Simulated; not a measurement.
Base system: LiCl in the rock salt structure (space group Fm-3m, No. 225; a = 5.150 Å). Axes: x, y, z lie along the cube axes.

Structures relaxed with PBE/PAW, without spin-orbit coupling.

Base:

Simulated powder pattern, Cu Kα1, λ = 1.54056 Å (kinematic, ideal powder, no thermal factors, no anomalous dispersion; the 8 strongest lines at most, above 2 %, up to 2θ = 90°):

```json
[
 {"2θ (°)": "30.03", "I/Imax (%)": "100", "hkl": "(111)"},
 {"2θ (°)": "34.81", "I/Imax (%)": "85", "hkl": "(200)"},
 {"2θ (°)": "50.05", "I/Imax (%)": "53", "hkl": "(220)"},
 {"2θ (°)": "59.48", "I/Imax (%)": "31", "hkl": "(311)"},
 {"2θ (°)": "62.41", "I/Imax (%)": "17", "hkl": "(222)"},
 {"2θ (°)": "73.49", "I/Imax (%)": "7.8", "hkl": "(400)"},
 {"2θ (°)": "81.37", "I/Imax (%)": "13", "hkl": "(331)"},
 {"2θ (°)": "83.96", "I/Imax (%)": "22", "hkl": "(420)"}
]
```

After one change:

Simulated powder pattern, Cu Kα1, λ = 1.54056 Å (kinematic, ideal powder, no thermal factors, no anomalous dispersion; the 8 strongest lines at most, above 2 %, up to 2θ = 90°):

```tsv
2θ (°)	I/Imax (%)
30.29	100
34.81	58
35.73	27
50.05	18
50.74	34
59.63	21
60.86	10.0
63.01	17
```

### Question
Name the change that was made.
A) uniaxial strain ε_zz = +1.50 %
B) uniaxial strain ε_zz = −2.50 %
C) uniaxial strain ε_zz = −2.00 %
D) uniaxial strain ε_zz = −1.50 %

### Answer
B, uniaxial strain ε_zz = −2.50 %. Its volume per atom is 16.65 Å³ against 17.08 Å³, and its space group is I4/mmm (No. 139).

No phonon test of stability was made.
